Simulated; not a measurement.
Base system: Cu3Au in the Cu3Au type structure (space group Pm-3m, No. 221; a = 3.735 Å; relaxed with 0.1 eV smearing). Axes: x, y, z lie along the cube axes.

Method: r2SCAN, PAW, cutoff 500 eV, no spin-orbit coupling.

Strains are applied to the cell and any free atomic positions relax; under biaxial strain the out-of-plane vector relaxes too.

One change was made to it. Results:

```tsv
quantity	base	after
energy relative to the base (free energy F)	0 meV/atom	+49 meV/atom
pressure	0.0 GPa	16.6 GPa
```

Question: What was done to the base?
A. biaxial strain −0.22 %, plane normal [001], relaxed out of plane
B. isotropic strain +0.71 %
C. isotropic strain −2.72 %

Answer: C, isotropic strain −2.72 %. For comparison, the energy relative to the base in the other runs: biaxial strain −0.22 %, plane normal [001], relaxed out of plane gives +0.1 meV/atom; isotropic strain +0.71 % gives +2.9 meV/atom.

No phonon test of stability was made. The final runs are not spin-polarised.
